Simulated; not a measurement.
The parent structure is TiAl (space group P4/mmm, No. 123; a = 2.824 Å, c = 4.075 Å; relaxed with 0.1 eV smearing). Axes: x, y, z lie along a, b, c of the conventional cell.

The values are results of PBE (plane waves to 420 eV, PAW, no SOC), not measurements.

Base values:

The shortest interatomic distance is 5.337 bohr.

Modification: tensor shear ε_xz = +0.29 % (engineering shear γ = 0.0058), atoms relaxed at fixed cell.

What happens to the stress, energy relative to the base and shortest interatomic distance?

The stress (xx, yy, zz, yz, xz, xy; compression positive) is (0.0, 0.0, 0.0, 0.0, -0.6, 0.0) GPa; the energy is nearly the same; the shortest interatomic distance remains 5.337 bohr.

The cells carry an imposed strain or load. Stability against distortions was not tested. All final runs are without spin polarisation.

The program is a quantum-chemistry and plane-wave code.
